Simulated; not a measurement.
## BeTe: strain along the normal

BeTe (zinc blende, F-43m, 22.003 Å³/atom at rest) under an equal strain ε in the (111) plane with the normal axis free, as in a coherent film. PBEsol in a plane-wave DFT program (PAW, default set), 420 eV, 10×10×10 Γ-centred mesh, Fermi-Dirac smearing 0.05 eV; ions are relaxed within the symmetry of each cell.

Here s stands for strain and y for normal strain.

| strain (%) | normal strain (%) |
|---|---|
| -2.50 | ? |
| -1.25 | 0.54 |
| -0.83 | 0.35 |
| -0.42 | 0.18 |
| 0.00 | 0.00 |
| 0.42 | -0.16 |
| 0.83 | -0.34 |
| 1.25 | -0.51 |

Problem. Fit y against s with a straight line, and predict the withheld value at s = -2.50.

Solution. Means: s 0, y 0.009. About the means, the sum of products is -2.0280 and the sum of squares of s is 4.8556; the slope is their ratio. Least squares gives y = 0.009 - 0.4177·s. Residuals (row less fit): 0.009, -0.006, -0.004, -0.009, 0.006, -0.002, 0.003; standard error 0.007 (degrees of freedom: 5). The slope, -0.42 ± 0.00, is the elastic response of the normal axis. At the withheld row, y = 0.009 - 0.4177 × (-2.50) = 1.053%. The calculation gives 1.07%, 0.017% above the prediction (1.1 % of the range of y in the table). The row lies outside the fitted rows, so this is an extrapolation. From the scatter of the fitted rows alone, a prediction at this place has a standard error of 0.011%, so the miss is 1.5 times that.

Rows are the converged runs of the series near zero and its far end; series whose fitted rows scatter by over a few per cent of the range, as at a crossing or softening among them, aren't shown in this form. Most that stay on the fit to the last digits aren't either.
